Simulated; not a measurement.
The reference is MgSe in the wurtzite structure (space group P6_3mc, No. 186; a = 4.223 Å, c = 6.815 Å; a cell from a computed database, its experimental status unchecked). Axes: x lies along a and z along c of the hexagonal cell.

Computed with r2SCAN, no spin-orbit coupling, earlier PAW set.

Modification: an isotropic linear strain of −1.58 %, atoms relaxed at fixed cell.

Problem. Predict the stress tensor and what it implies for the stiffness.

Solution. Stress of the strained cell less that of the base (GPa, compression positive):
```
   2.63    0.00    0.00
   0.00    2.63    0.00
   0.00    0.00    2.55
```

Then B = −ΔP/(ΔV/V₀) with ΔV/V₀ = -0.0467 gives secant stiffness values (nonlinear terms included at this strain): B (at held cell shape, above the free-shape value) ≈ 56 GPa.

As a check, the harmonic strain energy −½ V₀ Δσ:ε is 10 meV/atom; the computed energy rise is 9.6 meV/atom.

No phonon test of stability was made. This is not the structure that MgSe has at room temperature and ambient pressure.
